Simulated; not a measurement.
# (Ge,Sn): SnGe$_{7}$

A 64-atom cell of (Ge,Sn) started in the hexagonal diamond (lonsdaleite) structure, site fractions Ge 0.875, Sn 0.125, short-range order 0.00 among the nearest mixed sites of the first mixed sublattice (0 is random, a negative value favours unlike neighbours), space group P1 at the end.

Calculation: PBE (plane waves to 420 eV, PAW). Spin–orbit coupling is left out. Its k-point mesh 3×3×2, Fermi–Dirac width 0.01 eV.

| Property | Value |
|---|---|
| volume per atom | 25.28 Å³ |
| Ge–Ge bonds (within 1.22 times the sum of covalent radii) | 2.509 Å on average, from 2.467 to 2.568 (98) |
| Ge–Sn bonds (within 1.22 times the sum of covalent radii) | 2.650 Å on average, from 2.631 to 2.677 (28) |
| Sn–Sn bonds (within 1.22 times the sum of covalent radii) | 2.773 Å on average, from 2.772 to 2.774 (2) |
| PBE gap over the mesh and listed points off it | 0.21 eV |

```yaml
crystal:
  lattice:
    - [2.07016, -10.75193, -6.81514]
    - [-2.06752, 10.76251, -6.83093]
    - [10.33153, 3.57827, 6.81828]
  atoms:
    - { symbol: Ge, position: [0.63382, 0.47311, 0.16789] }
    - { symbol: Ge, position: [0.40141, 0.60619, 0.04777] }
    - { symbol: Ge, position: [0.88961, 0.08238, 0.03985] }
    - { symbol: Ge, position: [0.38294, 0.09127, 0.53511] }
    - { symbol: Ge, position: [0.64432, 0.72489, 0.41844] }
    - { symbol: Ge, position: [0.14146, 0.21763, 0.41651] }
    - { symbol: Ge, position: [0.38253, 0.84146, 0.29106] }
    - { symbol: Sn, position: [0.88471, 0.34767, 0.30054] }
    - { symbol: Ge, position: [0.13284, 0.96257, 0.16340] }
    - { symbol: Sn, position: [0.61938, 0.21257, 0.90480] }
    - { symbol: Ge, position: [0.38474, 0.34605, 0.79520] }
    - { symbol: Ge, position: [0.63105, 0.96220, 0.66601] }
    - { symbol: Sn, position: [0.14078, 0.47374, 0.67612] }
    - { symbol: Ge, position: [0.88934, 0.60765, 0.54101] }
    - { symbol: Ge, position: [0.13351, 0.72126, 0.91507] }
    - { symbol: Ge, position: [0.88455, 0.84057, 0.78898] }
    - { symbol: Ge, position: [0.35834, 0.02554, 0.32722] }
    - { symbol: Ge, position: [0.11627, 0.14795, 0.20809] }
    - { symbol: Ge, position: [0.62341, 0.66462, 0.21342] }
    - { symbol: Ge, position: [0.11167, 0.66608, 0.70727] }
    - { symbol: Ge, position: [0.36526, 0.27876, 0.58854] }
    - { symbol: Ge, position: [0.87076, 0.79140, 0.58562] }
    - { symbol: Ge, position: [0.12536, 0.40576, 0.46210] }
    - { symbol: Ge, position: [0.60408, 0.89477, 0.45795] }
    - { symbol: Ge, position: [0.86517, 0.54537, 0.33525] }
    - { symbol: Ge, position: [0.36237, 0.78030, 0.08201] }
    - { symbol: Ge, position: [0.11182, 0.90614, 0.95743] }
    - { symbol: Ge, position: [0.38173, 0.54074, 0.84478] }
    - { symbol: Ge, position: [0.86063, 0.02221, 0.83020] }
    - { symbol: Ge, position: [0.60867, 0.14770, 0.69356] }
    - { symbol: Sn, position: [0.87420, 0.28114, 0.07835] }
    - { symbol: Ge, position: [0.61345, 0.41638, 0.96093] }
    - { symbol: Ge, position: [0.53840, 0.20766, 0.32108] }
    - { symbol: Ge, position: [0.30009, 0.33003, 0.20683] }
    - { symbol: Ge, position: [0.80623, 0.84578, 0.20786] }
    - { symbol: Ge, position: [0.29947, 0.84339, 0.70643] }
    - { symbol: Ge, position: [0.55265, 0.46808, 0.59880] }
    - { symbol: Ge, position: [0.05900, 0.97232, 0.58367] }
    - { symbol: Ge, position: [0.29722, 0.59891, 0.45981] }
    - { symbol: Sn, position: [0.79641, 0.08819, 0.45563] }
    - { symbol: Ge, position: [0.05183, 0.72523, 0.33337] }
    - { symbol: Ge, position: [0.54539, 0.96267, 0.07688] }
    - { symbol: Ge, position: [0.29611, 0.09017, 0.95533] }
    - { symbol: Ge, position: [0.55738, 0.72241, 0.83555] }
    - { symbol: Ge, position: [0.04501, 0.20484, 0.82716] }
    - { symbol: Ge, position: [0.80730, 0.34069, 0.71837] }
    - { symbol: Ge, position: [0.06067, 0.48690, 0.08660] }
    - { symbol: Ge, position: [0.80261, 0.59741, 0.96049] }
    - { symbol: Ge, position: [0.44627, 0.27796, 0.16108] }
    - { symbol: Sn, position: [0.20289, 0.40797, 0.04074] }
    - { symbol: Ge, position: [0.69851, 0.90630, 0.04221] }
    - { symbol: Ge, position: [0.20136, 0.90827, 0.54160] }
    - { symbol: Sn, position: [0.45036, 0.53069, 0.42032] }
    - { symbol: Ge, position: [0.95662, 0.03086, 0.41496] }
    - { symbol: Ge, position: [0.19616, 0.66259, 0.29479] }
    - { symbol: Ge, position: [0.67899, 0.14573, 0.27935] }
    - { symbol: Ge, position: [0.94818, 0.78245, 0.16533] }
    - { symbol: Ge, position: [0.43334, 0.02002, 0.91314] }
    - { symbol: Ge, position: [0.19844, 0.15538, 0.79049] }
    - { symbol: Ge, position: [0.44560, 0.78094, 0.66977] }
    - { symbol: Ge, position: [0.94753, 0.27802, 0.67619] }
    - { symbol: Sn, position: [0.70038, 0.40551, 0.54173] }
    - { symbol: Ge, position: [0.94734, 0.53627, 0.91731] }
    - { symbol: Ge, position: [0.70208, 0.66032, 0.79663] }
```
